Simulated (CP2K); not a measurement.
# Parameter sweep on TiO2 (Pnma, 12 atoms in the cell)

```
TiO2
1.0
    5.72007     0.00000     0.00000
    0.00000     3.70675     0.00000
    0.00000     0.00000     8.71133
Ti O
4 8
Direct
  0.92085   0.25000   0.36824
  0.07915   0.75000   0.63176
  0.57915   0.75000   0.86824
  0.42085   0.25000   0.13176
  0.90795   0.75000   0.43200
  0.09205   0.25000   0.56800
  0.59205   0.25000   0.93200
  0.40795   0.75000   0.06800
  0.12019   0.25000   0.21309
  0.87981   0.75000   0.78691
  0.37981   0.75000   0.71309
  0.62019   0.25000   0.28691
```

Base run A: LDA (Pade form), GPW, DZVP-MOLOPT-SR-GTH basis, GTH-PADE potentials (GTH_POTENTIALS) (CP2K), self-consistent single point.

Its settings: CUTOFF = 600 Ry; REL_CUTOFF = 60 Ry; KPOINTS/SCHEME = MONKHORST-PACK 4 5 3; GAMMA_CENTERED = T; XC_FUNCTIONAL = PADE; Ti/BASIS_SET = DZVP-MOLOPT-SR-GTH; Ti/POTENTIAL = GTH-PADE-q12; O/BASIS_SET = DZVP-MOLOPT-SR-GTH; O/POTENTIAL = GTH-PADE-q6; METHOD = GPW; EPS_DEFAULT = 1e-11; NGRIDS = 5; SCF_GUESS = ATOMIC; EPS_SCF = 1e-06; MAX_SCF = 100; ADDED_MOS = 16; MIXING/METHOD = BROYDEN_MIXING; MIXING/ALPHA = 0.4; MIXING/NBUFFER = 10.

The starting cell comes from a database of computed structures (which also holds hypothetical and non-ambient phases and stackings), without a prior relaxation at this level. Values carry the incompleteness of an atom-centred basis. In the base run, with a pressure of about -6 GPa the cell is away from its equilibrium volume at this level.

Runs:
- B: XC_FUNCTIONAL: PADE → GGA_X_AM05 + GGA_C_AM05; Ti/POTENTIAL: GTH-PADE-q12 → GTH-PBE-q12; O/POTENTIAL: GTH-PADE-q6 → GTH-PBE-q6 [AM05]
- C: CUTOFF: 600 Ry → 800 Ry; XC_FUNCTIONAL: PADE → TPSS; Ti/POTENTIAL: GTH-PADE-q12 → GTH-PBE-q12; O/POTENTIAL: GTH-PADE-q6 → GTH-PBE-q6 [TPSS]
- D: CUTOFF: 600 Ry → 800 Ry; XC_FUNCTIONAL: PADE → MGGA_X_SCAN + MGGA_C_SCAN; Ti/POTENTIAL: GTH-PADE-q12 → GTH-PBE-q12; O/POTENTIAL: GTH-PADE-q6 → GTH-PBE-q6 [SCAN]

| run | pressure (GPa) | largest force (eV/Å) | gap on the mesh (eV) |
|---|---|---|---|
| A | -5.65 | 0.281 | 3.031 |
| B | -0.52 | 0.205 | 3.105 |
| C | 1.93 | 0.098 | … |
| D | -1.03 | 0.198 | … |

### Question
Complete the blanks.

### Answer

- C, gap on the mesh (eV): 3.269
- D, gap on the mesh (eV): 3.645

Left out of this page: 6 runs of the series unsound by tests on forces, stress, charge or solver warnings.
